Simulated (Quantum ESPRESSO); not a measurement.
Checking a run of Quantum ESPRESSO on BaCu₂S₂ (I4/mmm, 5 atoms in the cell). The aim is a self-consistent single point with DFT, PBEsol, plane waves, PSlibrary PAW (PBE) pseudopotentials.

Cell that was meant: a = 6.8475 Å, b = 6.8475 Å, c = 6.8475 Å, α = 147.15°, β = 147.15°, γ = 47.14°.

Part of the input:

```fortran
K_POINTS automatic
7 7 7  0 0 0
CELL_PARAMETERS angstrom
  -1.9400000000     1.9400000000     6.2800000000
   1.9400000000    -1.9400000000     6.2800000000
   1.9400000000     1.9400000000    -6.2800000000
```

Output, abridged:

```
     file Ba.pbe-spn-kjpaw_psl.1.0.0.UPF: wavefunction(s)  5S 6S renormalized
   [... lines left out ...]
        k(    1) = (   0.0000000   0.0000000   0.0000000), wk =   0.0058309
        k(    2) = (   0.2523249   0.2523249   0.0000000), wk =   0.0233236
        k(    3) = (   0.5046499   0.5046499   0.0000000), wk =   0.0233236
   [... 37 lines left out ...]

     Dense  grid:    55977 G-vectors     FFT dimensions: (  72,  72,  72)

     Smooth grid:    30401 G-vectors     FFT dimensions: (  60,  60,  60)

     Initial potential from superposition of free atoms

     starting charge      43.9829, renormalised to      44.0000
     Self-consistent Calculation

     iteration #  1     ecut=    50.00 Ry     beta= 0.70

     Threshold (ethr) on eigenvalues was too large:
     Diagonalizing with lowered threshold

     total energy              =    -980.97702221 Ry
     estimated scf accuracy    <       0.17461074 Ry

     iteration #  2     ecut=    50.00 Ry     beta= 0.70

     total energy              =    -980.95994432 Ry
     estimated scf accuracy    <       0.88068586 Ry

     iteration #  3     ecut=    50.00 Ry     beta= 0.70

     total energy              =    -981.07953471 Ry
     estimated scf accuracy    <       0.00859882 Ry

   [... 9 blocks of this kind left out ...]

     iteration # 13     ecut=    50.00 Ry     beta= 0.70

     total energy              =    -981.08403025 Ry
     estimated scf accuracy    <          4.6E-11 Ry

     iteration # 14     ecut=    50.00 Ry     beta= 0.70
     End of self-consistent calculation

     highest occupied, lowest unoccupied level (ev):    10.2152   10.5647

!    total energy              =    -981.08403025 Ry
     estimated scf accuracy    <          2.8E-12 Ry

     convergence has been achieved in  14 iterations

     Forces acting on atoms (cartesian axes, Ry/au):

     atom    1 type  1   force =     0.00000000    0.00000000    0.00000000
     atom    2 type  2   force =     0.00000000    0.00000000    0.00000000
     atom    3 type  2   force =     0.00000000    0.00000000    0.00000000
     atom    4 type  3   force =     0.00000000    0.00000000   -0.00311105
     atom    5 type  3   force =     0.00000000    0.00000000    0.00311105

     Total force =     0.004400     Total SCF correction =     0.000002

          total   stress  (Ry/bohr**3)                   (kbar)     P=      -23.46
  -0.00015419   0.00000000   0.00000000          -22.68        0.00        0.00
   0.00000000  -0.00015419  -0.00000000            0.00      -22.68       -0.00
   0.00000000  -0.00000000  -0.00017012            0.00       -0.00      -25.03

   JOB DONE.
```

### Question
Can these results be used? Check the input.

### Answer
The run is not sound. The fault is the precision of the lattice vectors (cell typed to 2 decimals). Here the rounding keeps the symmetry (16 operations and 40 k-points with either cell) but makes the cell slightly too large, which shifts the stress, forces and gap. To fix it, type the lattice vectors with all their decimals. The run converged in 14 iterations without an error; against the sound input the free energy is nearly the same (within 1 meV/atom), the pressure goes from -1.98 to -2.35 GPa, the largest force goes from 0.105 to 0.080 eV/Å and the gap on the mesh goes from 0.335 to 0.350 eV.

The sound input it was made from differs as follows (other fixes are possible):
```diff
-  -1.9400000000     1.9400000000     6.2800000000
-   1.9400000000    -1.9400000000     6.2800000000
-   1.9400000000     1.9400000000    -6.2800000000
+  -1.9359430000     1.9359430000     6.2763470000
+   1.9359430000    -1.9359430000     6.2763470000
+   1.9359430000     1.9359430000    -6.2763470000
```

With that input, the run converged in 14 iterations: free energy E − TS -13348.3329 eV; top of the valence band (on the code's own zero) 10.29 eV; gap on the k-point mesh 0.33 eV; pressure -1.98 GPa; largest force (vector length) 0.105 eV/Å (DFT, PBEsol, plane waves, PSlibrary PAW (PBE) pseudopotentials).

On the sound input: the starting cell comes from a database of computed structures (which also holds hypothetical and non-ambient phases and stackings), without a prior relaxation at this level. Its lattice was rescaled by a random factor within 2.5 % of one.
